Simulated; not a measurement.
Reference: CdTe (P6_3mc), PBEsol with spin-orbit coupling, rigid bands (plane waves, PAW); axes and stresses refer to this cell.

```yaml
crystal:
  lattice:
    - [4.58268, 0.00000, 0.00000]
    - [-2.29134, 3.96872, 0.00000]
    - [0.00000, 0.00000, 7.51635]
  atoms:
    - { symbol: Cd, position: [0.33333, 0.66667, 0.00030] }
    - { symbol: Cd, position: [0.66667, 0.33333, 0.50030] }
    - { symbol: Te, position: [0.33333, 0.66667, 0.37470] }
    - { symbol: Te, position: [0.66667, 0.33333, 0.87470] }
```

- hole conductivity mass: 0.62 mₑ
- hole mass along z: 0.89 mₑ
- band gap: 0.42 eV

Task: Change: biaxial stress xx = yy = 2 GPa (compression positive). What happens to hole conductivity mass, hole mass along z, band gap?

Result: hole conductivity mass drops to 0.27 mₑ; hole mass along z grows to 1.14 mₑ; band gap decreases to 0.36 eV.

Task: Change: hydrostatic pressure 10 GPa. What happens to hole conductivity mass, hole mass along z, band gap?

Result: hole conductivity mass shrinks to 0.36 mₑ; hole mass along z rises to 0.97 mₑ; band gap grows to 0.88 eV.

Masses are for dilute carriers at 300 K, harmonic means over directions unless an axis is named. Stresses and pressures are the targets of the relaxation.  The structure type is held under load, also where the real crystal would transform.

CdTe (P6_3mc) is not the form stable at room temperature and pressure; it is a metastable, high-pressure, high- or low-temperature or hypothetical form.
